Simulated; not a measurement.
The parent structure is PbS in the rock salt structure (space group Fm-3m, No. 225; a = 5.9742 Å).

Structures relaxed with the program, r2SCAN, PAW, cutoff 500 eV, scalar-relativistic without spin-orbit coupling.

Base:

Simulated powder pattern, Cu Kα1, λ = 1.54056 Å (kinematic, ideal powder, no thermal factors, no anomalous dispersion; the 14 strongest lines at most, above 2 %, up to 2θ = 90°):

```tsv
2θ (°)	I/Imax (%)	hkl
25.81	97	(111)
29.89	100	(200)
42.78	76	(220)
50.63	51	(311)
53.06	27	(222)
62.09	13	(400)
68.39	22	(331)
70.42	35	(420)
78.34	27	(422)
84.13	17	(511)
```

The change: every lattice vector is stretched by 0.79 %; the atoms relax in the strained cell.

Where do the lines fall after the change?


Simulated powder pattern, Cu Kα1, λ = 1.54056 Å (kinematic, ideal powder, no thermal factors, no anomalous dispersion; the 14 strongest lines at most, above 2 %, up to 2θ = 90°):

| 2θ (°) | d (Å) | I/Imax (%) | hkl |
|---|---|---|---|
| 25.60 | 3.476 | 96 | (111) |
| 29.65 | 3.011 | 100 | (200) |
| 42.42 | 2.129 | 76 | (220) |
| 50.21 | 1.816 | 51 | (311) |
| 52.61 | 1.738 | 27 | (222) |
| 61.55 | 1.505 | 13 | (400) |
| 67.78 | 1.381 | 22 | (331) |
| 69.79 | 1.346 | 36 | (420) |
| 77.61 | 1.229 | 27 | (422) |
| 83.32 | 1.159 | 17 | (511) |

The indices refer to the base's conventional cell; one index is shown for lines that coincide.

No phonon test of stability was made.
